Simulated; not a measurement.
Start of a relaxation of BP-ML on MoS2 (MoS2 trigonal-prismatic (1H); BP-ML is planar boron phosphide; with S of the lower layer towards B/P of the upper; BP-ML a predicted or substrate-bound sheet, here free; layers strained to one cell):

```
CELL_PARAMETERS angstrom
      3.15398     0.00000     0.00000
     -1.57699     2.73143     0.00000
      0.00000     0.00000    24.47000
ATOMIC_POSITIONS crystal
  S  0.66667 0.33333 0.36780
  Mo 0.33333 0.66667 0.43155
  S  0.66667 0.33333 0.49530
  B  0.33333 0.66667 0.63220
  P  0.66667 0.33333 0.63220
```

These are PBE (plane waves to 420 eV, PAW) values and carry that method's errors. No spin–orbit coupling; the runs are not spin-polarised. Its k-point mesh 12×12×1, Fermi–Dirac width 0.01 eV. A dipole correction is on.

Without a dispersion term the force test is met over a range of spacings. Held fixed: the whole cell; free forces relaxed under 0.012 eV/Å.

**Question.** What does it relax into, and how much energy is released?

**Answer.** The energy falls by 0.070 eV, and the end has space group P3m1, which the start had and the run cannot lower; the largest move of an atom within the cell is 0.691 Å (B4).

```
CELL_PARAMETERS angstrom
      3.15398     0.00000     0.00000
     -1.57699     2.73143     0.00000
      0.00000     0.00000    24.47000
ATOMIC_POSITIONS crystal
  S  0.66667 0.33333 0.34846
  Mo 0.33333 0.66667 0.41275
  S  0.66667 0.33333 0.47705
  B  0.33333 0.66667 0.66043
  P  0.66667 0.33333 0.66036
```
